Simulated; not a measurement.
Base system: CaF2 in the fluorite structure (space group Fm-3m, No. 225; a = 5.511 Å). Axes: x, y, z lie along the cube axes.

Method: PBE (PAW, spin-orbit coupling left out).

Strains are applied to the cell and any free atomic positions relax; under biaxial strain the out-of-plane vector relaxes too.

One change was made to it. Results:

The smallest direct gap rises by 0.09 eV, from 7.39 eV to 7.48 eV; the band gap rises by 0.09 eV, from 7.14 eV to 7.23 eV; the shortest interatomic distance drops by 0.0536 Å to 2.333 Å.

### Question
Which change produced these results?
A. biaxial strain +1.74 %, plane normal [111], relaxed out of plane
B. biaxial strain −4.89 %, plane normal [001], relaxed out of plane
C. biaxial strain −0.29 %, plane normal [001], relaxed out of plane

### Answer
B, biaxial strain −4.89 %, plane normal [001], relaxed out of plane. For comparison, the band gap in the other runs: biaxial strain −0.29 %, plane normal [001], relaxed out of plane gives 7.16 eV; biaxial strain +1.74 %, plane normal [111], relaxed out of plane gives 7.04 eV.

No phonon test of stability was made.
